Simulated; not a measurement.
The reference is TiB₂ (space group P6/mmm, No. 191; a = 3.025 Å, c = 3.223 Å).

Structures relaxed with r2SCAN (plane waves to 500 eV, PAW, no spin-orbit coupling).

Base:

Simulated powder pattern, Co Kα, λ = 1.79026 Å (kinematic, ideal powder, no thermal factors, no anomalous dispersion; the 8 strongest lines at most, above 2 %, up to 2θ = 90°):

```csv
2θ (°),I/Imax (%),hkl
32.25,20,(001)
39.96,58,(100)
52.26,100,(101)
67.49,9.2,(002)
72.58,22,(110)
81.42,14,(102)
81.66,9.1,(111)
86.23,5.9,(200)
```

Modification: a fraction x = 0.25 of the Ti sites is given to Hf, ordered in a cell of 12 atoms (starting symmetry P6/mmm) and fully relaxed.

Starting cell:

```yaml
crystal:
  lattice:
    - [0.00000, 0.00000, -3.26527]
    - [-3.06472, -5.30824, 0.00000]
    - [-3.06472, 5.30824, 0.00000]
  atoms:
    - { symbol: Ti, position: [0.00000, 0.00000, 0.00000] }
    - { symbol: Hf, position: [0.00000, 0.00000, 0.50000] }
    - { symbol: Ti, position: [0.00000, 0.50000, 0.50000] }
    - { symbol: Ti, position: [0.00000, 0.50000, 0.00000] }
    - { symbol: B, position: [0.50000, 0.83333, 0.16667] }
    - { symbol: B, position: [0.50000, 0.83333, 0.66667] }
    - { symbol: B, position: [0.50000, 0.33333, 0.66667] }
    - { symbol: B, position: [0.50000, 0.33333, 0.16667] }
    - { symbol: B, position: [0.50000, 0.66667, 0.83333] }
    - { symbol: B, position: [0.50000, 0.66667, 0.33333] }
    - { symbol: B, position: [0.50000, 0.16667, 0.33333] }
    - { symbol: B, position: [0.50000, 0.16667, 0.83333] }
```

How do the reflections move or split?


Simulated powder pattern, Co Kα, λ = 1.79026 Å (kinematic, ideal powder, no thermal factors, no anomalous dispersion; the 8 strongest lines at most, above 2 %, up to 2θ = 90°):

```csv
2θ (°),I/Imax (%),hkl
19.48,76,(100)
31.48,33,(001)
34.08,21,(110)
37.29,35,(101)
39.55,72,(200)
51.40,100,(201)
71.75,21,(220)
79.49,20,(202)
```

The indices refer to each structure's own conventional cell; one index is shown for lines that coincide.

Each cell is one ordered arrangement of few atoms, which overstates ordering effects compared with a random alloy. Whether these cells are dynamically stable was not tested. All final runs are without spin polarisation.

The program is an electronic-structure code.
